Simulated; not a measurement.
Start of a relaxation of HfS2 on HfS2 on HfS2 (HfS2 octahedral (1T); facing atoms over hollows or bridges):

```xyz
9
Lattice="3.6177 0.0000 0.0000 -1.8089 3.1330 0.0000 0.0000 0.0000 32.9000" Properties=species:S:1:pos:R:3 pbc="T T T"
S      1.8089     1.0443     9.0000
Hf     0.0000     0.0000    10.4500
S      0.0000     2.0887    11.9000
S      1.8089     1.0443    15.0000
Hf     0.0000     2.0887    16.4500
S      0.0000     0.0000    17.9000
S      1.8089     1.0443    21.0000
Hf     0.0000     0.0000    22.4500
S      0.0000     2.0887    23.9000
```

All values below come from PBE+D3(BJ) (plane waves to 420 eV, PAW). No spin–orbit coupling. Its k-point mesh 9×9×1, Fermi–Dirac width 0.01 eV. A dipole correction is on.

Held fixed: the whole cell; free forces relaxed under 0.012 eV/Å.

Problem. What does it relax into, and how much energy is released?

Solution. The energy falls by 0.010 eV, and the end has space group P3m1, which the start had and the run cannot lower; the largest move of an atom within the cell is 0.149 Å (S3).

```xyz
9
Lattice="3.6177 0.0000 0.0000 -1.8089 3.1330 0.0000 0.0000 0.0000 32.9000" Properties=species:S:1:pos:R:3 pbc="T T T"
S      1.8089     1.0443     9.1414
Hf     0.0000     0.0000    10.5967
S      0.0000     2.0887    12.0486
S      1.8089     1.0443    14.9986
Hf     0.0000     2.0887    16.4500
S      0.0000     0.0000    17.9011
S      1.8089     1.0443    20.8517
Hf     0.0000     0.0000    22.3035
S      0.0000     2.0887    23.7584
```
